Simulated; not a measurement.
A 120-atom cell of Bi on the Ga site in beta Ga2O3, charge +1, off equilibrium (a step of a relaxation). The numbers are results of PBE, PAW (plane waves to 420 eV), not measurements. 2×2×2 shifted k-points, spin-polarised from a moment of 1 μB. The relaxation began from the geometry relaxed at the charge before, with small random moves. Other starts of this defect can end lower.

```
120
Lattice="12.455 0.000 0.002 0.000 9.250 0.000 -2.785 0.000 11.420" Properties=species:S:1:pos:R:3 pbc="T T T"
Bi     0.039    -0.001     4.564
Ga     1.578     1.576     1.724
Ga     3.405    -0.001     3.897
Ga     4.840     1.547     1.171
Ga     6.229     1.562     4.555
Ga     7.763     0.003     1.768
Ga     9.409     1.570     3.873
Ga    11.034     0.018     1.158
O     -1.060     1.715     4.231
O      1.909     0.011     0.592
O      1.492    -0.003     3.074
O      3.473     1.545     2.478
O      2.921     1.503     5.074
O      5.829     0.001     1.464
O      5.260    -0.002     4.248
O      8.115     1.544     0.622
O      7.566     1.538     3.215
O      9.680     0.015     2.483
O      9.262    -0.011     5.072
O     12.054     1.524     1.483
Ga    -1.410     0.006    10.242
Ga     0.122     1.594     7.622
Ga     1.925     0.004     9.646
Ga     3.403     1.542     6.875
Ga     4.856     1.546    10.241
Ga     6.357    -0.002     7.509
Ga     8.117     1.545     9.625
Ga     9.651     0.016     6.903
O     -2.387     1.546     9.941
O      0.619     0.004     6.548
O     -0.021     0.003     8.963
O      2.071     1.557     8.226
O      1.562     1.550    10.801
O      4.415     0.005     7.161
O      3.858    -0.002     9.953
O      6.734     1.538     6.331
O      6.209     1.540     8.919
O      8.296     0.000     8.204
O      7.783    -0.003    10.794
O     10.692     1.546     7.160
Ga     0.054     3.177     4.566
Ga     1.535     4.623     1.785
Ga     3.295     3.094     3.910
Ga     4.820     4.629     1.183
Ga     6.227     4.632     4.536
Ga     7.751     3.099     1.769
Ga     9.492     4.628     3.926
Ga    11.041     3.087     1.182
O     -0.989     4.632     4.250
O      1.895     3.112     0.595
O      1.376     3.063     3.197
O      3.448     4.628     2.484
O      2.903     4.627     5.086
O      5.822     3.088     1.468
O      5.221     3.087     4.252
O      8.127     4.626     0.614
O      7.589     4.624     3.218
O      9.668     3.089     2.490
O      9.133     3.091     5.098
O     12.043     4.634     1.475
Ga    -1.410     3.093    10.238
Ga     0.149     4.615     7.532
Ga     1.937     3.089     9.654
Ga     3.419     4.622     6.883
Ga     4.865     4.625    10.240
Ga     6.367     3.087     7.497
Ga     8.116     4.628     9.632
Ga     9.651     3.086     6.886
O     -2.401     4.629     9.942
O      0.515     3.065     6.369
O     -0.025     3.103     8.958
O      2.063     4.629     8.211
O      1.569     4.621    10.805
O      4.416     3.078     7.156
O      3.864     3.085     9.954
O      6.711     4.628     6.326
O      6.220     4.621     8.921
O      8.295     3.080     8.198
O      7.786     3.078    10.805
O     10.667     4.626     7.164
Ga     0.081     6.091     4.587
Ga     1.561     7.682     1.695
Ga     3.281     6.173     3.911
Ga     4.848     7.705     1.159
Ga     6.230     7.696     4.550
Ga     7.753     6.160     1.767
Ga     9.425     7.663     3.906
Ga    11.049     6.178     1.189
O     -1.068     7.542     4.189
O      1.894     6.144     0.599
O      1.386     6.162     3.221
O      3.476     7.699     2.464
O      2.910     7.735     5.066
O      5.825     6.159     1.463
O      5.214     6.166     4.251
O      8.114     7.707     0.623
O      7.572     7.716     3.220
O      9.668     6.169     2.500
O      9.136     6.157     5.099
O     12.060     7.719     1.468
Ga    -1.409     6.160    10.237
Ga     0.149     7.639     7.635
Ga     1.935     6.154     9.653
Ga     3.415     7.710     6.894
Ga     4.858     7.713    10.243
Ga     6.368     6.168     7.496
Ga     8.123     7.704     9.625
Ga     9.655     6.174     6.889
O     -2.382     7.705     9.944
O      0.500     6.188     6.361
O     -0.018     6.147     8.959
O      2.068     7.692     8.229
O      1.565     7.708    10.796
O      4.421     6.168     7.161
O      3.868     6.166     9.957
O      6.726     7.714     6.333
O      6.210     7.710     8.920
O      8.293     6.174     8.200
O      7.781     6.173    10.812
O     10.681     7.700     7.157
```

Problem. Which atoms (counted from 1) feel the largest forces, and how much energy is released by the end of this relaxation?

Solution. 
```json
[
 {"atom": "Ga3", "Fx": "-0.63", "Fy": "-0.06", "Fz": "-0.31", "size (eV/Å)": "0.71"},
 {"atom": "Ga81", "Fx": "-0.32", "Fy": "0.30", "Fz": "-0.51", "size (eV/Å)": "0.67"},
 {"atom": "Ga7", "Fx": "0.54", "Fy": "-0.07", "Fz": "0.37", "size (eV/Å)": "0.66"},
 {"atom": "O11", "Fx": "0.47", "Fy": "-0.01", "Fz": "-0.42", "size (eV/Å)": "0.63"},
 {"atom": "O9", "Fx": "-0.52", "Fy": "0.32", "Fz": "-0.14", "size (eV/Å)": "0.62"},
 {"atom": "Ga102", "Fx": "-0.21", "Fy": "0.51", "Fz": "-0.14", "size (eV/Å)": "0.57"}
]
```
Relaxation lowers the energy by 0.15 eV.
